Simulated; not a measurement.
Consider the formation energy of ZrRh (CsCl type, Pm-3m) from the elements. Reaction: Zr (hcp) + Rh (fcc) → ZrRh (CsCl type). Negative: the products are lower in energy. The value is per atom of the solid.

ZrRh (CsCl type, Pm-3m), 2 atoms in the cell; this is a cell from a database of computed structures that this text hasn't matched to a measured one; spin state with PBE: run without spin, k-point mesh 14×14×14 on the run's own vectors.
```yaml
crystal:
  lattice:
    - [3.29544, 0.00000, 0.00000]
    - [0.00000, 3.29544, 0.00000]
    - [0.00000, 0.00000, 3.29544]
  atoms:
    - { symbol: Zr, position: [0.50000, 0.50000, 0.50000] }
    - { symbol: Rh, position: [0.00000, 0.00000, 0.00000] }
```

Zr (hcp, P6₃/mmc), 2 atoms in the cell, k-point mesh 24×24×12 on the run's own vectors. Conventional cell: a = 3.2306 Å, b = 3.2306 Å, c = 5.1778 Å, α = 90.00°, β = 90.00°, γ = 120.00°.

Rh (fcc, Fm-3m), 1 atom in the cell; spin state with PBE: run without spin, k-point mesh 26×26×26 on the run's own vectors. Conventional cell: a = b = c = 3.832 Å, α = β = γ = 90.00°.

Computed with an electronic-structure code (plane waves, PAW), the program's default PAW set, cutoff 420 eV. The structures are at rest with PBE. Neutral cells; Fermi-Dirac smearing of at most 0.10 eV in the solids, energies taken to zero width. A dispersion term (D3(BJ), or D4 for r2SCAN) was computed beside these levels and is taken off wherever the name lacks it. Nuclei at rest; no vibrational terms.

Problem. What is the computed value (PBE)?

Solution. -0.76 eV/atom, for Zr (hcp) + Rh (fcc) → ZrRh (CsCl type).

The program is an electronic-structure code.
